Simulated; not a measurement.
Base system: WSe₂ in the 2H-MoS2 type structure (space group P6_3/mmc, No. 194; a = 3.2304 Å, c = 12.4106 Å; layered, stacked along the Cartesian z axis).

Perturbation: the layers are restacked (one layer a cell, next layer not shifted, start P-6m2; a/√3 is a third of the long diagonal of a hexagonal layer's cell, and shifts in brackets are in units of the in-plane vectors) and relaxed.

Levels (PAW, earlier PAW set): PBEsol-D3(BJ) (420 eV, spin-orbit coupling left out); r2SCAN (500 eV, no spin-orbit coupling); HSE06 (420 eV, scalar-relativistic without spin-orbit coupling); PBEsol+SOC (420 eV, spin-orbit coupling included).

At the geometry relaxed with PBEsol-D3(BJ), these levels gave the following band gaps, in shuffled order: (a) 1.13 eV, (b) 0.82 eV, (c) 1.67 eV, (d) 1.29 eV.

**Question.** Match each gap to its level.

**Answer.** (a) PBEsol-D3(BJ); (b) PBEsol+SOC; (c) HSE06; (d) r2SCAN.

Single points use the geometry relaxed with PBEsol-D3(BJ). The hybrid gap comes from the SCF mesh plus the semilocal run's edge points and a few special points and is an upper bound. The spin-orbit shifts are approximate. Spin-orbit coupling, missing from the scalar runs, can matter with W. Stability against distortions was not tested.
